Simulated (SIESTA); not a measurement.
Input and output of a self-consistent single point for Tl3Ge (I4/mmm, 4 atoms in the cell) (SIESTA)

Method of the run: SIESTA with GGA PBEsol, numerical atomic orbitals DZP, PseudoDojo PBEsol standard norm-conserving potentials (rewritten from UPF to PSML).

Input:

```
# files in the folder: Tl.psml Ge.psml (PseudoDojo PBEsol standard)
SystemName  Tl3Ge
SystemLabel tl3ge

NumberOfAtoms                4
NumberOfSpecies              2
%block ChemicalSpeciesLabel
  1 81 Tl
  2 32 Ge
%endblock ChemicalSpeciesLabel
LatticeConstant              1.0 Ang
%block LatticeVectors
    -2.672175000    2.672175000    3.954705000
     2.672175000   -2.672175000    3.954705000
     2.672175000    2.672175000   -3.954705000
%endblock LatticeVectors
AtomicCoordinatesFormat      Ang
%block AtomicCoordinatesAndAtomicSpecies
    -0.000000000    2.672175000    1.977352500  1
     2.672175000    0.000000000    1.977352500  1
     0.000000000    0.000000000    3.954705000  1
     0.000000000    0.000000000    0.000000000  2
%endblock AtomicCoordinatesAndAtomicSpecies

XC.functional                GGA
XC.authors                   PBEsol
PAO.BasisSize                DZP
PAO.EnergyShift              0.005 Ry
MeshCutoff                   350 Ry
%block kgrid.MonkhorstPack
    7   0   0  0.0
    0   7   0  0.0
    0   0   7  0.0
%endblock kgrid.MonkhorstPack
OccupationFunction           FD
ElectronicTemperature        0.1 eV

MaxSCFIterations             150
SCF.Mixer.Method             Pulay
SCF.Mixer.Weight             0.1
SCF.Mixer.History            8
SCF.DM.Tolerance             1.0E-04
Diag.ParallelOverK           true
WriteForces                  true
Charge.Mulliken              end
```

Output, abridged:

```
reinit: Reading from file input.fdf

reinit: System Name: Tl3Ge
reinit: System Label: tl3ge

coor:   Atomic-coordinates input format  =     Cartesian coordinates
coor:                                          (in Angstroms)

siesta: Atomic coordinates (Bohr) and species
siesta:     -0.00000   5.04968   3.73665  1        1
siesta:      5.04968   0.00000   3.73665  1        2
siesta:      0.00000   0.00000   7.47331  1        3
siesta:      0.00000   0.00000   0.00000  2        4

siesta: System type = bulk

initatomlists: Number of atoms, orbitals, and projectors:      4    72    72

siesta: ******************** Simulation parameters ****************************
redata: Spin configuration                          = none
redata: Time-Reversal Symmetry                      = T
redata: Number of Atomic Species                    =        2
redata: Mesh Cutoff                                 =   350.0000 Ry
redata: Net charge of the system                    =     0.0000 |e|
redata: Min. number of SCF Iter                     =        0
redata: Max. number of SCF Iter                     =      150
redata: SCF convergence failure will abort job
redata: SCF mix quantity                            = Hamiltonian
redata: Mix DM or H after convergence               =   F
redata: Recompute H after scf cycle                 =   F
redata: Mix DM in first SCF step                    =   T
redata: No kicks to SCF
redata: DM Mixing Weight for Kicks                  =     0.5000
redata: Require Harris convergence for SCF          =   F
redata: Harris energy tolerance for SCF             =     0.000100 eV
redata: Require DM convergence for SCF              =   T
redata: DM tolerance for SCF                        =     0.000100
redata: Require EDM convergence for SCF             =   F
redata: EDM tolerance for SCF                       =     0.001000 eV
redata: Require H convergence for SCF               =   T
   [... lines left out ...]
diag: Parallel distribution                         =     1 x     1
diag: Used triangular part                          = Lower
diag: Absolute tolerance                            =  0.100E-15
diag: Orthogonalization factor                      =  0.100E-05
diag: Memory factor                                 =  1.0000

superc: Internal auxiliary supercell:     5 x     5 x     7  =     175
superc: Number of atoms, orbitals, and projectors:    700  12600  12600

                        Single-point calculation

superc: Internal auxiliary supercell:     5 x     5 x     7  =     175
superc: Number of atoms, orbitals, and projectors:    700  12600  12600

outcell: Unit cell vectors (Ang):
       -2.672175    2.672175    3.954705
        2.672175   -2.672175    3.954705
        2.672175    2.672175   -3.954705

outcell: Cell vector modules (Ang)   :    5.469984    5.469984    5.469984
outcell: Cell angles (23,13,12) (deg):    121.5138    121.5138     87.3974
outcell: Cell volume (Ang**3)        :    112.9546
new_DM -- step:     1
Initializing Density Matrix...

Attempting to read DM from file... Failed...
DM filled with atomic data:

InitMesh: MESH = 54 x 54 x 50 = 145800
InitMesh: Mesh cutoff (required, used) =   350.000   372.283 Ry

stepf: Fermi-Dirac step function
        iscf     Eharris(eV)        E_KS(eV)     FreeEng(eV)     dDmax    Ef(eV) dHmax(eV)
   scf:    1    -7375.926746    -7378.581648    -7378.662971  0.431384 -4.035554  2.934463
   scf:    2    -7379.059704    -7378.830808    -7378.913543  0.080773 -4.044521  2.313635
   scf:    3    -7379.391413    -7379.173670    -7379.258549  0.225755 -4.087466  1.236695
   scf:    4    -7379.267717    -7379.233466    -7379.318332  0.157466 -4.188976  0.119811
   scf:    5    -7379.233310    -7379.233388    -7379.318258  0.000611 -4.189052  0.123432
   scf:    6    -7379.234061    -7379.234132    -7379.319050  0.022252 -4.190937  0.056444
   scf:    7    -7379.234023    -7379.234198    -7379.319135  0.012625 -4.194695  0.038920
   scf:    8    -7379.234285    -7379.234285    -7379.319230  0.008331 -4.191039  0.016518
   scf:    9    -7379.234338    -7379.234316    -7379.319254  0.002645 -4.192538  0.000970
   scf:   10    -7379.234310    -7379.234313    -7379.319254  0.000224 -4.192474  0.001048
   scf:   11    -7379.234315    -7379.234314    -7379.319255  0.000111 -4.192501  0.000216
   scf:   12    -7379.234314    -7379.234314    -7379.319255  0.000034 -4.192518  0.000474
SCF Convergence by DM+H criterion
max |DM_out - DM_in|         :     0.0000343099
max |H_out - H_in|      (eV) :     0.0004736862
SCF cycle converged after 12 iterations

Using DM_out to compute the final energy and forces

siesta: E_KS(eV) =            -7379.2343

siesta: E_KS - E_eggbox =     -7379.2343

siesta: Atomic forces (eV/Ang):
     1    0.000281   -0.000281    0.000000
     2   -0.000281    0.000281   -0.000000
     3   -0.000000    0.000000   -0.000000
     4    0.000000   -0.000000    0.000000
   Tot    0.000000    0.000000    0.000000
   Max    0.000281
   Res    0.000162    sqrt( Sum f_i^2 / 3N )
   Max    0.000281    constrained

Stress tensor Voigt[x,y,z,yz,xz,xy] (kbar):       26.36       26.36       23.25        0.24        0.24        0.16
(Free)E + p*V (eV/cell)    -7381.1047
Target enthalpy (eV/cell)    -7379.3193

siesta: Program's energy decomposition (eV):
siesta: Ebs     =      -864.838508
siesta: Eions   =      7918.520644
siesta: Ena     =       411.647740
siesta: Ekin    =      4368.487731
siesta: Enl     =     -2134.727111
siesta: Eso     =         0.000000
siesta: Edftu   =         0.000000
siesta: DEna    =        29.551214
siesta: DUscf   =         0.703139
siesta: DUext   =         0.000000
siesta: Ex      =     -1995.030326
siesta: Ec      =      -141.346056
siesta: Exc     =     -2136.376383
siesta: Eharris =     -7379.234314
siesta: Etot    =     -7379.234314
siesta: FreeEng =     -7379.319255

siesta: Stress tensor (static) (eV/Ang**3):
siesta:     0.016453    0.000101    0.000150
siesta:     0.000101    0.016453    0.000150
siesta:     0.000150    0.000150    0.014514

siesta: Cell volume =        112.954588 Ang**3

siesta: Pressure (static):
siesta:                Solid            Molecule  Units
siesta:          -0.00017216         -0.00017211  Ry/Bohr**3
siesta:          -0.01580699         -0.01580256  eV/Ang**3
siesta:         -25.32559406        -25.31848811  kBar

mulliken: Atomic and Orbital Populations:

Species: Tl
Atom  Qatom  Qorb
               6s      6s      6py     6pz     6px     6py     6pz     6px
               5dxy    5dyz    5dz2    5dxz    5dx2-y2 6dxy    6dyz    6dz2
               6dxz    6dx2-y2
   1 12.760   1.669   0.050  -0.023   0.012  -0.023   0.308   0.293   0.308
              1.975   1.978   1.972   1.978   1.976   0.056   0.055   0.061

              0.055   0.061
   2 12.760   1.669   0.050  -0.023   0.012  -0.023   0.308   0.293   0.308
              1.975   1.978   1.972   1.978   1.976   0.056   0.055   0.061

              0.055   0.061
   3 12.714   1.751   0.021  -0.089  -0.044  -0.089   0.334   0.303   0.334
              1.966   1.983   1.972   1.983   1.985   0.067   0.048   0.084

              0.048   0.056

Species: Ge
Atom  Qatom  Qorb
               4s      4s      4py     4pz     4px     4py     4pz     4px
               3dxy    3dyz    3dz2    3dxz    3dx2-y2 4dxy    4dyz    4dz2
               4dxz    4dx2-y2
   4 14.766   1.676   0.095   0.910   0.877   0.910  -0.077  -0.059  -0.077
              2.006   2.006   2.006   2.006   2.006   0.082   0.108   0.075

              0.108   0.106

mulliken: Qtot =       53.000

Mulliken Atomic Populations:
Atom #   charge [q] valence [e]  Species
     1     0.240032   12.759968  Tl
     2     0.240032   12.759968  Tl
     3     0.286191   12.713809  Tl
     4    -0.766255   14.766255  Ge
 Total     0.000000
```

The run converged in 12 iterations.

The starting cell comes from a database of computed structures (which also holds hypothetical and non-ambient phases and stackings), without a prior relaxation at this level. Values carry the incompleteness of an atom-centred basis.

Cost on one core of a shared machine: roughly 3 min.
